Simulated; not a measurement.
Start of a relaxation of Ir-slab on hBN (a run towards one local minimum of the spacing) (the planes next to the gap being B/N below and Ir above; layers strained to one cell):

```
CELL_PARAMETERS angstrom
      7.52646     0.00000     0.00000
     -3.76323     6.51810     0.00000
      0.00000     0.00000    27.75100
ATOMIC_POSITIONS crystal
  B  0.11111 0.22222 0.34233
  B  0.11111 0.55556 0.34233
  B  0.11111 0.88889 0.34233
  B  0.44444 0.22222 0.34233
  B  0.44444 0.55556 0.34233
  B  0.44444 0.88889 0.34233
  B  0.77778 0.22222 0.34233
  B  0.77778 0.55556 0.34233
  B  0.77778 0.88889 0.34233
  N  0.22222 0.11111 0.34233
  N  0.22222 0.44444 0.34233
  N  0.22222 0.77778 0.34233
  N  0.55556 0.11111 0.34233
  N  0.55556 0.44444 0.34233
  N  0.55556 0.77778 0.34233
  N  0.88889 0.11111 0.34233
  N  0.88889 0.44444 0.34233
  N  0.88889 0.77778 0.34233
  Ir 0.33333 0.66667 0.41800
  Ir 0.19048 0.95238 0.41800
  Ir 0.47619 0.38095 0.41800
  Ir 0.76190 0.80952 0.41800
  Ir 0.61905 0.09524 0.41800
  Ir 0.90476 0.52381 0.41800
  Ir 0.04762 0.23810 0.41800
  Ir 0.09524 0.47619 0.49789
  Ir 0.95238 0.76190 0.49789
  Ir 0.23810 0.19048 0.49789
  Ir 0.52381 0.61905 0.49789
  Ir 0.38095 0.90476 0.49789
  Ir 0.66667 0.33333 0.49789
  Ir 0.80952 0.04762 0.49789
  Ir 0.14286 0.71429 0.57778
  Ir 0.00000 0.00000 0.57778
  Ir 0.28571 0.42857 0.57778
  Ir 0.57143 0.85714 0.57778
  Ir 0.42857 0.14286 0.57778
  Ir 0.71429 0.57143 0.57778
  Ir 0.85714 0.28572 0.57778
  Ir 0.33333 0.66667 0.65767
  Ir 0.19048 0.95238 0.65767
  Ir 0.47619 0.38095 0.65767
  Ir 0.76190 0.80952 0.65767
  Ir 0.61905 0.09524 0.65767
  Ir 0.90476 0.52381 0.65767
  Ir 0.04762 0.23810 0.65767
```

The numbers are results of PBE+D3(BJ) (plane waves to 420 eV, PAW), not measurements. Spin–orbit coupling is left out. Its k-point mesh 5×5×1, Fermi–Dirac width 0.05 eV. A dipole correction is on.

Held fixed: the whole cell; x and y of atoms 33, 34, 35, 36, 37, 38, 39, 40, 41, 42, 43, 44, 45, 46 are held; free forces relaxed under 0.02 eV/Å.

### Question
What does it relax into, and how much energy is released?

### Answer
The energy falls by 5.546 eV, and the end has space group P3, which the start had and the run cannot lower; the largest move of an atom within the cell is 0.664 Å (N15).

```
CELL_PARAMETERS angstrom
      7.52646     0.00000     0.00000
     -3.76323     6.51810     0.00000
      0.00000     0.00000    27.75100
ATOMIC_POSITIONS crystal
  B  0.11127 0.22232 0.31932
  B  0.11147 0.55587 0.31942
  B  0.11105 0.88873 0.31932
  B  0.44416 0.22183 0.32069
  B  0.44413 0.55560 0.31942
  B  0.44440 0.88853 0.31942
  B  0.77817 0.22232 0.32069
  B  0.77768 0.55584 0.32069
  B  0.77768 0.88895 0.31932
  N  0.22223 0.11091 0.31900
  N  0.22212 0.44450 0.31842
  N  0.22238 0.77788 0.31842
  N  0.55586 0.11099 0.32064
  N  0.55513 0.44414 0.32064
  N  0.55550 0.77762 0.31842
  N  0.88909 0.11133 0.31900
  N  0.88901 0.44487 0.32064
  N  0.88867 0.77777 0.31900
  Ir 0.33333 0.66667 0.43752
  Ir 0.19032 0.95303 0.43742
  Ir 0.47714 0.38214 0.43719
  Ir 0.76271 0.80968 0.43742
  Ir 0.61786 0.09500 0.43719
  Ir 0.90500 0.52286 0.43719
  Ir 0.04697 0.23729 0.43742
  Ir 0.09515 0.47602 0.51390
  Ir 0.95254 0.76124 0.51379
  Ir 0.23876 0.19130 0.51379
  Ir 0.52398 0.61912 0.51390
  Ir 0.38088 0.90485 0.51390
  Ir 0.66667 0.33333 0.51390
  Ir 0.80870 0.04746 0.51379
  Ir 0.14286 0.71429 0.59108
  Ir 0.00000 0.00000 0.59096
  Ir 0.28571 0.42857 0.59108
  Ir 0.57143 0.85714 0.59108
  Ir 0.42857 0.14286 0.59108
  Ir 0.71429 0.57143 0.59108
  Ir 0.85714 0.28571 0.59108
  Ir 0.33333 0.66667 0.66761
  Ir 0.19048 0.95238 0.66757
  Ir 0.47619 0.38095 0.66762
  Ir 0.76190 0.80952 0.66757
  Ir 0.61905 0.09524 0.66762
  Ir 0.90476 0.52381 0.66762
  Ir 0.04762 0.23810 0.66757
```
